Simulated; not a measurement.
For Bi (Pmma, No. 51, 2 atoms in the cell; start mp-1096851; another form than the element's usual one), LDA (PAW) gives:

| Quantity | Value |
|---|---|
| bulk modulus B0 | 54.1 GPa |
| cohesive energy | 3.45 eV/atom |

Question: What does r²SCAN (PAW) give for the same quantities?

Answer: 
- bulk modulus: 51.0 GPa (falls by 5.7 %)
- cohesive energy: 2.22 eV/atom (decreases by 1.23 eV/atom)

Changes are worked out from the printed values.

Unless a cell is named, each level is at its own relaxed cell (LDA 32.60, r²SCAN 34.42 Å³/atom).

Levels without +SOC leave out spin–orbit coupling, which shifts energies and cells of such heavy elements.

Caveats: the bulk modulus is −V dP/dV from two cells at ±2 % in volume, whose shape and atoms relaxed under LDA but stayed those of the evenly scaled equilibrium cell under r²SCAN, so the small change in bulk modulus may partly come from this difference; the relaxation could not lower the start's symmetry, so the cell can be a saddle point above a distorted one (LDA, r²SCAN). The program's density-functional and Hartree–Fock values are scalar-relativistic unless marked +SOC, with PAW data made under PBE.

A start named mp-… is a Materials Project structure, which need not be a measured phase.
